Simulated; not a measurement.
We look at the energy change from cell B to cell A (O put in, in a slab cell with eight atoms a plane). Reaction: cell B + H2O2 (gas) → cell A + H2O (gas). A negative value means that the right-hand side lies lower.

Cell A: a slab of Si (diamond, Fd-3m) cut along (110), 65 atoms, rectangular cell of 10.94 × 7.74 Å (84.6 Å²), symmetry P1 within 0.02 Å, 12.4 Å thick under 16 Å of vacuum, in-plane vectors held at the crystal's; planes from bottom to top: H8 | Si6Ge2 | Si7Ge | Si4Ge4 | Si6Ge2 | Si7Ge | Si6Ge2 | H8O, its two faces unlike (dipole correction applied); added, foreign or displaced atoms, above the top plane and below the bottom plane and within the planes: GeH bound through Ge to 3 Si at 2.39–2.41 Å; Ge6 bound through Ge to 2 Si at 2.39–2.41 Å; Ge3H2O bound through Ge to 1 Si at 2.35 Å; GeH bound through Ge to 3 Si at 2.38–2.40 Å; Ge bound to 4 Si at 2.40–2.42 Å; 12 times H bound to 1 Si at 1.50 Å; spin state with PBE: run without spin, k-point mesh 2×3×1.
```
CELL_PARAMETERS angstrom
     10.93998     0.00000     0.00000
      0.00000     7.73573     0.00000
      0.00000     0.00000    28.10728
ATOMIC_POSITIONS crystal
  Si 0.99648 0.62854 0.39536
  Ge 0.37489 0.12264 0.32605
  Si 0.24765 0.87178 0.32566
  Si 0.12243 0.87492 0.39377
  Ge 0.99526 0.12789 0.53460
  Ge 0.38283 0.62502 0.46465
  Ge 0.25053 0.37240 0.46590
  Si 0.12371 0.37731 0.53556
  Si 0.99978 0.62347 0.67190
  Ge 0.37688 0.11959 0.60600
  Si 0.24887 0.86888 0.60587
  Si 0.12189 0.87293 0.67345
  Si 0.99723 0.12128 0.39464
  Si 0.37382 0.62704 0.32582
  Si 0.25251 0.37786 0.32459
  Ge 0.12322 0.37494 0.39379
  Si 0.99746 0.62241 0.53446
  Si 0.38134 0.12553 0.46557
  Ge 0.25122 0.87825 0.46337
  Ge 0.12541 0.87222 0.53548
  Si 0.00202 0.12572 0.67303
  Si 0.37324 0.62220 0.60310
  Si 0.24833 0.37412 0.60387
  Si 0.12339 0.37628 0.67214
  Si 0.50248 0.62546 0.39329
  Ge 0.87229 0.12362 0.32437
  Si 0.74696 0.87188 0.32653
  Si 0.62639 0.87463 0.39601
  Si 0.50274 0.12347 0.53528
  Si 0.87641 0.62770 0.46504
  Ge 0.74799 0.37591 0.46409
  Si 0.62483 0.37450 0.53552
  Si 0.49425 0.61769 0.67152
  Si 0.87361 0.12819 0.60570
  Si 0.75062 0.87962 0.60521
  Ge 0.64472 0.83325 0.68044
  Si 0.50222 0.12460 0.39598
  Si 0.87178 0.62629 0.32688
  Si 0.74931 0.37807 0.32516
  Si 0.62412 0.37518 0.39323
  Si 0.50366 0.62621 0.53604
  Si 0.87332 0.12146 0.46346
  Si 0.74922 0.87332 0.46562
  Si 0.62795 0.87578 0.53588
  Ge 0.48448 0.16723 0.68294
  Si 0.87450 0.62774 0.60347
  Si 0.75071 0.37750 0.60363
  Si 0.62996 0.38755 0.67220
  H  0.46024 0.11881 0.28192
  H  0.16972 0.87172 0.28159
  H  0.92069 0.61832 0.71552
  H  0.20055 0.87213 0.71733
  H  0.45315 0.63075 0.28210
  H  0.17381 0.37802 0.28074
  H  0.92265 0.12690 0.71671
  H  0.20133 0.38072 0.71610
  H  0.95667 0.12142 0.28001
  H  0.66274 0.86787 0.28427
  H  0.41708 0.61170 0.71567
  H  0.74320 0.77184 0.71628
  H  0.95400 0.62829 0.28397
  H  0.66949 0.38215 0.28162
  H  0.38534 0.22017 0.71951
  H  0.70903 0.39861 0.71577
  O  0.56787 0.00047 0.71354
```

Cell B: a slab of Si (diamond, Fd-3m) cut along (110), 64 atoms, rectangular cell of 10.94 × 7.74 Å (84.6 Å²), symmetry P1 within 0.02 Å, 12.4 Å thick under 16 Å of vacuum, in-plane vectors held at the crystal's; planes from bottom to top: H8 | Si6Ge2 | Si7Ge | Si4Ge4 | Si6Ge2 | Si7Ge | Si6Ge2 | H8; added, foreign or displaced atoms, above the top plane and below the bottom plane and within the planes: GeH bound through Ge to 3 Si at 2.39–2.41 Å; Ge6 bound through Ge to 2 Si at 2.39–2.40 Å; Ge3H2 bound through Ge to 1 Si at 2.37 Å; GeH bound through Ge to 3 Si at 2.38–2.40 Å; Ge bound to 4 Si at 2.40–2.42 Å; 12 times H bound to 1 Si at 1.50 Å; spin state with PBE: run without spin, k-point mesh 2×3×1.
```xyz
64
Lattice="10.9400 0.0000 0.0000 0.0000 7.7357 0.0000 0.0000 0.0000 28.1073" Properties=species:S:1:pos:R:3 pbc="T T T"
Si    -0.0365     4.8623    11.1174
Ge     4.0996     0.9506     9.1575
Si     2.7108     6.7430     9.1640
Si     1.3402     6.7686    11.0787
Ge    -0.0465     0.9930    15.0459
Ge     4.1873     4.8330    13.0778
Ge     2.7421     2.8781    13.0992
Si     1.3567     2.9277    15.0589
Si    -0.0064     4.8318    18.8990
Ge     4.1004     0.9723    16.9959
Si     2.7414     6.7377    17.0430
Si     1.3386     6.7590    18.9342
Si    -0.0301     0.9388    11.1021
Si     4.0923     4.8504     9.1738
Si     2.7618     2.9255     9.1287
Ge     1.3485     2.9002    11.0738
Si    -0.0313     4.8137    15.0265
Si     4.1718     0.9685    13.0747
Ge     2.7456     6.7913    13.0378
Ge     1.3743     6.7447    15.0717
Si     0.0168     0.9701    18.9206
Si     4.1111     4.8285    17.0040
Si     2.7090     2.9316    16.9875
Si     1.3453     2.9109    18.9099
Si     5.4992     4.8390    11.0711
Ge     9.5434     0.9576     9.1262
Si     8.1746     6.7439     9.1745
Si     6.8532     6.7687    11.1250
Si     5.4994     0.9586    15.0279
Si     9.5871     4.8587    13.0736
Ge     8.1861     2.9088    13.0640
Si     6.8378     2.8980    15.0741
Si     5.4536     4.8055    18.9418
Si     9.5426     0.9744    17.0332
Si     8.2236     6.7644    16.9848
Ge     6.8605     6.7252    18.9662
Si     5.4937     0.9653    11.1213
Si     9.5398     4.8441     9.1926
Si     8.1975     2.9258     9.1545
Si     6.8302     2.9028    11.0698
Si     5.5079     4.8435    15.0882
Si     9.5604     0.9415    13.0407
Si     8.1974     6.7594    13.0790
Si     6.8700     6.7718    15.0479
Ge     5.5002     0.9988    19.0170
Si     9.5697     4.8262    16.9707
Si     8.1920     2.9048    17.0129
Si     6.8593     2.9455    18.9585
H      5.0245     0.9187     7.9108
H      1.8553     6.7335     7.9275
H     10.0374     4.8240    20.1071
H      2.1862     6.7502    20.1772
H      4.9640     4.8809     7.9476
H      1.8995     2.9359     7.8972
H     10.1000     0.9768    20.1574
H      2.2231     2.9198    20.1314
H     10.4690     0.9481     7.8808
H      7.2611     6.7138     7.9806
H      4.5710     4.8020    20.1590
H      7.7907     6.6772    20.2083
H     10.4392     4.8530     7.9865
H      7.3201     2.9552     7.9336
H      4.5792     0.9979    20.2664
H      7.7578     2.9926    20.1633
```

Reference: an isolated H2O molecule (singlet) in a box of 11 × 13 × 13 Å.

Reference: an isolated H2O2 molecule (singlet) in a box of 13 × 11 × 13 Å.

Computed with an electronic-structure code (plane waves, PAW), the program's default PAW set, cutoff 420 eV, 500 eV for r2SCAN. The structures are at rest with PBE, within the held lattices; other levels are single points on them. HSE06 runs on coarser k-point meshes, mended by the PBE difference between the two meshes. Neutral cells; Fermi-Dirac smearing of at most 0.05 eV in the solids, energies taken to zero width. The lattices are those relaxed with PBE, so at other levels the solids can be strained, which adds to the spread. Larger cells are relaxed from a start prepared with the learned potential CHGNet, on a coarser mesh till forces fall under 0.03 eV/Å, which some starts already meet. A dispersion term (D3(BJ), or D4 for r2SCAN) was computed beside these levels and is taken off wherever the name lacks it. The PAW files were made for PBE and serve at the other functionals too. Space groups of crystals are read within 0.01 Å. Static lattices, no vibrational contributions. The structures are the rest points that the relaxations reached, not proven lowest. Values are for these cell sizes.

### Question
Predict the value from HSE06.

### Answer
-2.69 eV, for cell B + H2O2 (gas) → cell A + H2O (gas).

### Question
How does the value move with the functional?

### Answer
| Method | value (eV) | less HSE06 |
|---|---|---|
| PBE | -2.61 | 0.08 |
| r2SCAN | -2.84 | -0.15 |

The levels shown span 0.23 eV, from r2SCAN (-2.84) to PBE (-2.61).

The program is a quantum-chemistry and plane-wave code.
